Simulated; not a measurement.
## Response to strain in TlCl

Consider TlCl in the CsCl type structure (space group Pm-3m, No. 221; a = 3.9001 Å). Axes: x, y, z lie along the cube axes.

Strains are applied to the cell and any free atomic positions relax.

The values are results of Kohn–Sham DFT with the PBE functional, run with PAW and 420 eV plane waves, spin-orbit coupling left out, not measurements.

Notes on the quantities. energy relative to the base: free energy F.

| case | band gap | hole mass | energy relative to the base |
|---|---|---|---|
| base | 2.20 eV | 0.31 mₑ along k, 0.64 mₑ across (at X) | 0 meV/atom |
| tensor shear ε_xy = +2.00 % | 2.18 eV | – | +0.8 meV/atom |
| tensor shear ε_xy = +1.14 % | 2.19 eV | 0.30 mₑ along k, 0.65 mₑ across (at X) | +0.3 meV/atom |
| tensor shear ε_xy = +1.43 % | 2.19 eV | 0.30 mₑ along x, 0.67 mₑ along y, 0.64 mₑ along z (at X) | +0.4 meV/atom |
| tensor shear ε_xy = +0.57 % | 2.20 eV | 0.31 mₑ along k, 0.64 mₑ across (at X) | +0.1 meV/atom |
| tensor shear ε_xy = +0.86 % | 2.20 eV | 0.31 mₑ along k, 0.65 mₑ across (at X) | +0.1 meV/atom |
| tensor shear ε_xy = +0.29 % | 2.20 eV | 0.31 mₑ along k, 0.64 mₑ across (at X) | 0.0 meV/atom |
| tensor shear ε_xy = +1.71 % | 2.19 eV | 0.30 mₑ along x, 0.68 mₑ along y, 0.64 mₑ along z (at X) | +0.6 meV/atom |

With Tl present, leaving out spin-orbit coupling can change the band edges. Effective masses come from finite differences of ±0.01 Å⁻¹. Along k means along the line from Γ to the band edge. Whether these cells are dynamically stable was not tested.
